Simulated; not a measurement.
# Gd, pressure series

Base system: Gd in the hcp (Mg type) structure (space group P6_3/mmc, No. 194; a = 3.6482 Å, c = 5.8343 Å; ferromagnetic).

Cell and atoms are relaxed at each pressure.

Computed with Kohn–Sham DFT with the PBE functional, run with PAW and 420 eV plane waves, no spin-orbit coupling, earlier PAW set.

Notes on the quantities. enthalpy: H = E + PV relative to the base's energy.

```json
[
 {"case": "base", "density": "7.77 g/cm³", "enthalpy": "–"},
 {"case": "pressure −2 GPa", "density": "7.27 g/cm³", "enthalpy": "-0.43 eV/atom"},
 {"case": "pressure −1 GPa", "density": "7.53 g/cm³", "enthalpy": "-0.21 eV/atom"},
 {"case": "pressure 1.8 GPa", "density": "8.16 g/cm³", "enthalpy": "+0.37 eV/atom"},
 {"case": "pressure 4.2 GPa", "density": "8.64 g/cm³", "enthalpy": "+0.83 eV/atom"}
]
```

Other magnetic orders, which the real material may have, were not ruled out. The state of the 4f shell was not checked for lower solutions. Load acts through the strain it causes; cell and atoms are relaxed under it. No phonon test of stability was made.
